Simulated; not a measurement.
**Lattice thermal conductivity of CdIn$_{2}$O$_{4}$ in the spinel structure**

Method: a three-phonon Boltzmann calculation with natural isotopes; PBEsol functional, plane-wave PAW; third-order constants from a 112-atom supercell out to 5.0 Å, harmonic mesh 4×4×4, k mesh 4×4×4, scattering mesh 11×11×11. The cell was generated from a structure type, relaxed within its symmetry, and need not be the phase found at ambient conditions. The program warned that the k mesh resolves the field response, and so the dipole term of the phonons, only roughly. Unless called populations, κ holds the coherence term between modes besides the Boltzmann populations.

```tsv
T (K)	κ (W/m/K)	κ, relaxation time	coherences (mean)
150	30	30	0.22
200	21	20	0.26
250	16	15	0.29
300	13	12	0.32
400	9.2	9.1	0.36
500	7.3	7.2	0.38
600	6.1	6.1	0.41
800	4.7	4.6	0.44
1000	3.8	3.8	0.46
```

```
Item                                 Result
---------------------------------  --------
highest phonon frequency           17.4 THz
exponent n of κ ∝ T⁻ⁿ above 300 K      0.98
```

Supercell, cutoff and meshes were set by a common rule and not converged for this crystal in particular.

Whether this phase is the stable one at each condition was not tested.

The PAW data sets were generated under PBE and serve the other functionals too.
